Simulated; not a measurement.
```
CELL_PARAMETERS angstrom
      3.39345     0.00000     0.00000
     -1.69673     2.93882     0.00000
      0.00000     0.00000    41.77698
ATOMIC_POSITIONS crystal
  B  0.00000 0.00000 0.99987
  As 0.00000 0.00000 0.05018
  B  0.66667 0.33333 0.06693
  As 0.66667 0.33333 0.11668
  B  0.33333 0.66667 0.13332
  As 0.33333 0.66667 0.18311
  B  0.00000 0.00000 0.19977
  As 0.00000 0.00000 0.25009
  B  0.33333 0.66667 0.26683
  As 0.33333 0.66667 0.31655
  B  0.66667 0.33333 0.33320
  As 0.66667 0.33333 0.38351
  B  0.33333 0.66667 0.40026
  As 0.33333 0.66667 0.45002
  B  0.00000 0.00000 0.46665
  As 0.00000 0.00000 0.51645
  B  0.66667 0.33333 0.53311
  As 0.66667 0.33333 0.58342
  B  0.00000 0.00000 0.60016
  As 0.00000 0.00000 0.64989
  B  0.33333 0.66667 0.66654
  As 0.33333 0.66667 0.71685
  B  0.00000 0.00000 0.73359
  As 0.00000 0.00000 0.78335
  B  0.66667 0.33333 0.79998
  As 0.66667 0.33333 0.84978
  B  0.33333 0.66667 0.86644
  As 0.33333 0.66667 0.91675
  B  0.66667 0.33333 0.93349
  As 0.66667 0.33333 0.98322
```

Level of theory: PBE (plane waves to 420 eV, PAW). Scalar-relativistic, without spin–orbit coupling; PBE gaps are too small against experiment. Its k-point mesh 9×9×1, Fermi–Dirac width 0.01 eV.

Task: Which polytype is this, and how does it compare with the cubic form?

Result: BAs 15R (hcchc), stacking ACBABCBACABACBC, hexagonality 40 %, space group R3m (a stacking that need not occur in nature); +1.4 meV/atom against 3C, layer spacing over a = 0.8207 (ideal 0.8165).
